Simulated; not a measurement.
## Response to strain in Au

The parent structure is Au in the fcc (Cu type) structure (space group Fm-3m, No. 225; relaxed with 0.1 eV smearing).

```yaml
crystal:
  lattice:
    - [0.00000, 2.06226, 2.06226]
    - [2.06226, 0.00000, 2.06226]
    - [2.06226, 2.06226, 0.00000]
  atoms:
    - { symbol: Au, position: [0.00000, 0.00000, 0.00000] }
```

Cartesian axes are those of the cell as printed.

Strains are applied to the cell and any free atomic positions relax; under biaxial strain the out-of-plane vector relaxes too.

The values are results of r2SCAN (PAW; 500 eV plane waves; spin-orbit coupling left out), not measurements.

Candidates:
(a) biaxial strain +2.50 %, plane normal [001], relaxed out of plane
(b) biaxial strain +2.00 %, plane normal [001], relaxed out of plane
(c) biaxial strain +0.50 %, plane normal [001], relaxed out of plane
(d) biaxial strain +1.00 %, plane normal [001], relaxed out of plane

**Question.** Order them by out-of-plane strain, highest first.

**Answer.** (c) biaxial strain +0.50 %, plane normal [001], relaxed out of plane (-0.90 %), (d) biaxial strain +1.00 %, plane normal [001], relaxed out of plane (-1.79 %), (b) biaxial strain +2.00 %, plane normal [001], relaxed out of plane (-3.53 %), (a) biaxial strain +2.50 %, plane normal [001], relaxed out of plane (-4.39 %)

Whether these cells are dynamically stable was not tested.
